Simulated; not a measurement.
Results of rVV10 (plane waves, PAW) for rutile NiF₂.

Settings: plane-wave cutoff 520 eV, 8×8×12 k mesh (along the axes of the cell as run), Fermi–Dirac smearing 0.01 eV, spin-polarised with parallel moments, scalar-relativistic PAW data made under PBE.

Cell (relaxed at this level):

```cif
data_F4Ni2
_chemical_formula_sum 'Ni2 F4'
_space_group_name_H-M_alt 'P 1'
_space_group_IT_number 1
_cell_length_a 4.68531
_cell_length_b 4.68531
_cell_length_c 3.13436
_cell_angle_alpha 90.000
_cell_angle_beta 90.000
_cell_angle_gamma 90.000
loop_
_space_group_symop_operation_xyz
  'x, y, z'
loop_
_atom_site_label
_atom_site_type_symbol
_atom_site_fract_x
_atom_site_fract_y
_atom_site_fract_z
_atom_site_occupancy
Ni1 Ni 0.00000 0.00000 0.00000 1
Ni2 Ni 0.50000 0.50000 0.50000 1
F1 F 0.30394 0.30394 0.00000 1
F2 F 0.80394 0.19606 0.50000 1
F3 F 0.19606 0.80394 0.50000 1
F4 F 0.69606 0.69606 0.00000 1
```
Starting moments (μB, in the order of the record's atoms Ni Ni F F F F): 2.0 2.0 0.0 0.0 0.0 0.0.

Estimate the bulk modulus, band gap and pressure derivative B′ of the bulk modulus that the calculation returns.


* **bulk modulus**: 115 GPa
* **band gap**: 0.95 eV (direct)
* **pressure derivative B′ of the bulk modulus**: 4.9

Note: the magnetic order was assumed, not searched for or taken from measurement; without U or exact exchange, gaps and moments of open d shells tend to come out too small; the bulk modulus comes from volumes at which shape and atoms were relaxed.

Static lattice: no zero-point or thermal effects.

Cost on a shared machine: roughly 19 core-minutes.

The program is a code for electronic structure.
